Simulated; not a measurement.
**A computed series for Ge: point defects**

Base system: an 8-atom supercell of Ge in the diamond structure (space group Fd-3m, No. 227) at its relaxed geometry.

```
CELL_PARAMETERS angstrom
     -5.76168     0.00000     0.00000
      0.00000     0.00000     5.76168
      0.00000     5.76168     0.00000
ATOMIC_POSITIONS crystal
  Ge 0.50000 0.50000 0.50000
  Ge 0.00000 0.50000 0.00000
  Ge 0.00000 0.00000 0.50000
  Ge 0.50000 0.00000 0.00000
  Ge 0.25000 0.75000 0.75000
  Ge 0.75000 0.75000 0.25000
  Ge 0.75000 0.25000 0.75000
  Ge 0.25000 0.25000 0.25000
```

One neutral defect a cell, atoms relaxed at fixed cell.

The values are results of DFT with PBE, PAW potentials and a 420 eV plane-wave cutoff, no spin-orbit coupling, not measurements.

```tsv
change	largest displacement of a host atom from its site in the perfect cell	pressure
perfect supercell	–	0.0 GPa
Li interstitial (started 2.49 Å from the nearest host atom)	0.06 Å	4.1 GPa
Ge vacancy	0.69 Å	-0.8 GPa
Sn on a Ge site	0.09 Å	3.9 GPa
Ni on a Ge site	0.12 Å	-3.0 GPa
Ge interstitial (started 2.35 Å from the nearest host atom), symmetric start	0.07 Å	9.9 GPa
```

Other magnetic orders, which the real material may have, were not ruled out. In so small a cell the defect repeats every few ångströms: this is an ordered compound, not a dilute defect. Defects with a symmetric start kept the site's symmetry and may sit on a saddle; the others started slightly shaken. Starting moments died away, wholly or in part, for Ni on a Ge site; another magnetic solution may exist. Spin-polarised in the final run: Ni on a Ge site; the other runs are not.
